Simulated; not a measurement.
A structure of Bi2Te3 on CdI2 (CdI2 octahedral (1T); the planes next to the gap being I below and Te above; layers strained to one cell) off equilibrium:

```yaml
crystal:
  lattice:
    - [4.24647, 0.00000, 0.00000]
    - [-2.12323, 3.67755, 0.00000]
    - [0.00000, 0.00000, 31.94000]
  atoms:
    - { symbol: I, position: [0.66667, 0.33333, 0.28178] }
    - { symbol: Cd, position: [0.00000, 0.00000, 0.33563] }
    - { symbol: I, position: [0.33333, 0.66667, 0.38948] }
    - { symbol: Te, position: [0.33333, 0.66667, 0.48654] }
    - { symbol: Bi, position: [0.66667, 0.33333, 0.53976] }
    - { symbol: Te, position: [0.00000, 0.00000, 0.60238] }
    - { symbol: Bi, position: [0.33333, 0.66667, 0.66500] }
    - { symbol: Te, position: [0.66667, 0.33333, 0.71822] }
```

All values below come from PBE (plane waves to 420 eV, PAW). Scalar-relativistic, without spin–orbit coupling. Its k-point mesh 9×9×1, Fermi–Dirac width 0.01 eV. A dipole correction is on.

Q: What forces act on the atoms (eV/Å, in the order given)?

A: 
| atom | Fx | Fy | Fz |
|---|---|---|---|
| I1 | 0.000 | 0.000 | -0.219 |
| Cd2 | 0.000 | 0.000 | -0.228 |
| I3 | 0.000 | 0.000 | -1.202 |
| Te4 | 0.000 | 0.000 | 0.525 |
| Bi5 | 0.000 | 0.000 | 0.436 |
| Te6 | 0.000 | 0.000 | -0.004 |
| Bi7 | 0.000 | 0.000 | -0.101 |
| Te8 | 0.000 | 0.000 | 0.793 |
